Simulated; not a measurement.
A structure of (MgSe)7/(KF)7 rock salt (110) superlattice on KF off equilibrium:

```yaml
crystal:
  lattice:
    - [3.83252, 0.00000, 0.00000]
    - [0.00000, 5.42000, 0.00000]
    - [0.00000, 0.00000, 27.20629]
  atoms:
    - { symbol: Mg, position: [0.00000, 0.00000, 0.00000] }
    - { symbol: Se, position: [0.00000, 0.50000, 0.00000] }
    - { symbol: Mg, position: [0.50000, 0.50000, 0.07242] }
    - { symbol: Se, position: [0.50000, 0.00000, 0.07242] }
    - { symbol: Mg, position: [0.00000, 0.00000, 0.14485] }
    - { symbol: Se, position: [0.00000, 0.50000, 0.14485] }
    - { symbol: Mg, position: [0.50000, 0.50000, 0.21727] }
    - { symbol: Se, position: [0.50000, 0.00000, 0.21727] }
    - { symbol: Mg, position: [0.00000, 0.00000, 0.28969] }
    - { symbol: Se, position: [0.00000, 0.50000, 0.28969] }
    - { symbol: Mg, position: [0.50000, 0.50000, 0.36211] }
    - { symbol: Se, position: [0.50000, 0.00000, 0.36211] }
    - { symbol: Mg, position: [0.00000, 0.00000, 0.43454] }
    - { symbol: Se, position: [0.00000, 0.50000, 0.43454] }
    - { symbol: K, position: [0.50000, 0.50000, 0.50596] }
    - { symbol: F, position: [0.50000, 0.00000, 0.50596] }
    - { symbol: K, position: [0.00000, 0.00000, 0.57640] }
    - { symbol: F, position: [0.00000, 0.50000, 0.57640] }
    - { symbol: K, position: [0.50000, 0.50000, 0.64683] }
    - { symbol: F, position: [0.50000, 0.00000, 0.64683] }
    - { symbol: K, position: [0.00000, 0.00000, 0.71727] }
    - { symbol: F, position: [0.00000, 0.50000, 0.71727] }
    - { symbol: K, position: [0.50000, 0.50000, 0.78770] }
    - { symbol: F, position: [0.50000, 0.00000, 0.78770] }
    - { symbol: K, position: [0.00000, 0.00000, 0.85814] }
    - { symbol: F, position: [0.00000, 0.50000, 0.85814] }
    - { symbol: K, position: [0.50000, 0.50000, 0.92857] }
    - { symbol: F, position: [0.50000, 0.00000, 0.92857] }
```

Method: PBE (plane waves to 420 eV, PAW). Scalar-relativistic, without spin–orbit coupling. Its k-point mesh 6×5×1, Fermi–Dirac width 0.01 eV.

Question: What forces act on the atoms (eV/Å, in the order given), and what is the pressure?

Answer: 
```json
[
 {"atom": "Mg1", "Fx": "0.000", "Fy": "0.000", "Fz": "-0.005"},
 {"atom": "Se2", "Fx": "0.000", "Fy": "0.000", "Fz": "2.235"},
 {"atom": "Mg3", "Fx": "0.000", "Fy": "0.000", "Fz": "-0.303"},
 {"atom": "Se4", "Fx": "0.000", "Fy": "0.000", "Fz": "-0.318"},
 {"atom": "Mg5", "Fx": "0.000", "Fy": "0.000", "Fz": "0.054"},
 {"atom": "Se6", "Fx": "0.000", "Fy": "0.000", "Fz": "0.090"},
 {"atom": "Mg7", "Fx": "0.000", "Fy": "0.000", "Fz": "0.000"},
 {"atom": "Se8", "Fx": "0.000", "Fy": "0.000", "Fz": "0.000"},
 {"atom": "Mg9", "Fx": "0.000", "Fy": "0.000", "Fz": "-0.054"},
 {"atom": "Se10", "Fx": "0.000", "Fy": "0.000", "Fz": "-0.090"},
 {"atom": "Mg11", "Fx": "0.000", "Fy": "0.000", "Fz": "0.303"},
 {"atom": "Se12", "Fx": "0.000", "Fy": "0.000", "Fz": "0.318"},
 {"atom": "Mg13", "Fx": "0.000", "Fy": "0.000", "Fz": "0.005"},
 {"atom": "Se14", "Fx": "0.000", "Fy": "0.000", "Fz": "-2.235"},
 {"atom": "K15", "Fx": "0.000", "Fy": "0.000", "Fz": "2.295"},
 {"atom": "F16", "Fx": "0.000", "Fy": "0.000", "Fz": "-0.767"},
 {"atom": "K17", "Fx": "0.000", "Fy": "0.000", "Fz": "0.068"},
 {"atom": "F18", "Fx": "0.000", "Fy": "0.000", "Fz": "0.124"},
 {"atom": "K19", "Fx": "0.000", "Fy": "0.000", "Fz": "-0.015"},
 {"atom": "F20", "Fx": "0.000", "Fy": "0.000", "Fz": "-0.024"},
 {"atom": "K21", "Fx": "0.000", "Fy": "0.000", "Fz": "0.000"},
 {"atom": "F22", "Fx": "0.000", "Fy": "0.000", "Fz": "0.000"},
 {"atom": "K23", "Fx": "0.000", "Fy": "0.000", "Fz": "0.015"},
 {"atom": "F24", "Fx": "0.000", "Fy": "0.000", "Fz": "0.024"},
 {"atom": "K25", "Fx": "0.000", "Fy": "0.000", "Fz": "-0.068"},
 {"atom": "F26", "Fx": "0.000", "Fy": "0.000", "Fz": "-0.124"},
 {"atom": "K27", "Fx": "0.000", "Fy": "0.000", "Fz": "-2.295"},
 {"atom": "F28", "Fx": "0.000", "Fy": "0.000", "Fz": "0.767"}
]
```

Pressure: 1.49 GPa.
